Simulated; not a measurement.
Antifluorite K2S, treated with r²SCAN-D4 (PAW).

Settings: plane-wave cutoff 560 eV, 8×8×8 k mesh, Fermi–Dirac smearing 0.01 eV, scalar-relativistic PAW data made under PBE.

The cell is scaled about its equilibrium volume:

| V (Å³/atom) | P (GPa) | direct gap at Γ (eV) | smallest gap on the k mesh (eV) |
|---|---|---|---|
| 31.514 | 1.47 | 3.206 | 2.933 |
| 32.184 | 0.92 | 3.129 | 2.880 |
| 32.855 | 0.44 | 3.055 | 2.828 |
| 33.525 | 0.00 | 2.984 | 2.777 |
| 34.196 | -0.39 | 2.916 | 2.728 |
| 34.866 | -0.74 | 2.851 | 2.680 |
| 35.537 | -1.06 | 2.788 | 2.633 |

The fundamental gap (2.78 eV at the equilibrium volume, with added k points) lies elsewhere than Γ–Γ.
